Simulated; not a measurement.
A stack in vacuum: WSe2 (1×1) on TiS2 (1×1), started at antiparallel, shifted by (1/3,2/3) (TiS2 octahedral (1T); WSe2 trigonal-prismatic (1H); facing atoms over hollows or bridges; layers strained to one cell).

The numbers are results of PBE+D3(BJ) (plane waves to 420 eV, PAW), not measurements. Scalar-relativistic, without spin–orbit coupling; the runs are not spin-polarised; with elements this heavy it can move edges by tenths of an eV. Its k-point mesh 15×15×1, Fermi–Dirac width 0.05 eV. A dipole correction is on.

### Question
Predict its spacing, binding and band alignment.

### Answer
| Item | Value |
|---|---|
| gap between facing atomic planes | 2.81 Å |
| step of the vacuum level across the stack (top less bottom) | -0.70 eV |
| in-plane strain of WSe2 against the same sheet relaxed alone | +2.6 % |
| interaction energy of the frozen layers | -33.4 meV/Å² |
| interaction energy without the D3 term at this geometry | +5.9 meV/Å² |
| work functions of the lower and upper faces | 5.75 and 5.05 eV |
| electron and hole barriers of WSe2, by shifting the isolated sheet's edges rigidly with the potential inside it | 1.22 and 0.13 eV |
| work function of the TiS2 sheet alone, frozen as in the stack | 5.77 eV |
| electron barrier by the Schottky–Mott rule, from the layers frozen as in the stack | 1.93 eV |

The barriers treat TiS2 as a metal, since PBE makes its bands overlap slightly; this is a known failing of PBE, and the real sheet is a small-gap semiconductor. The rigid shift leaves out the mixing of the two layers' states. In the stack's own bands, a state at Γ that sits mostly on WSe2 lies just above the Fermi level, so the small hole barrier in the table doesn't survive in the stack.
